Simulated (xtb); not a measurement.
xtb 6.7.1, GFN1-xTB: Si(OMe)(PH2)3 (CO[Si](P)(P)P), 15 atoms. The geometry is a generated start, not checked to be a minimum at this level.

| Item | Result |
|---|---|
| run flags | --grad |
| method | GFN1-xTB |
| --acc | 1 (default) |
| --etemp (K) | 300 (default) |
| basis functions | 66 |
| valence electrons | 38 |

```xyz
15

C      2.0005    -0.9709    -0.2616
O      1.1478    -0.1099     0.4445
Si    -0.4061     0.1771     0.0261
P     -0.3933     0.9338    -2.1209
P     -1.4791    -1.8302     0.0237
P     -1.0954     1.6585     1.6120
H      2.9695    -0.9585     0.2352
H      1.5989    -1.9860    -0.2607
H      2.1070    -0.6325    -1.2956
H     -1.7060     1.3664    -2.1184
H      0.0774     2.1882    -1.7701
H     -2.7520    -1.2993    -0.0747
H     -1.5542    -1.9045     1.4055
H      0.0403     2.4430     1.5008
H     -0.5555     0.9248     2.6541
```

One run each on 1 thread. Values of broydamp tried: 0.02, 0.05, 0.1, 0.2, 0.4 (default), 0.6, 0.8, 1.

Question: Which value of broydamp needs the fewest SCC iterations, and what happens away from it?

Answer: Fewest SCC iterations, within one of each other: 0.4 (default) with 11, 0.6 with 12. The count rises to 19 at 0.02. All converge to one solution.

```tsv
broydamp	SCC iterations	end
0.02	19	same solution
0.05	17	same solution
0.1	14	same solution
0.2	13	same solution
0.4 (default)	11	same solution
0.6	12	same solution
0.8	14	same solution
1	16	same solution
```
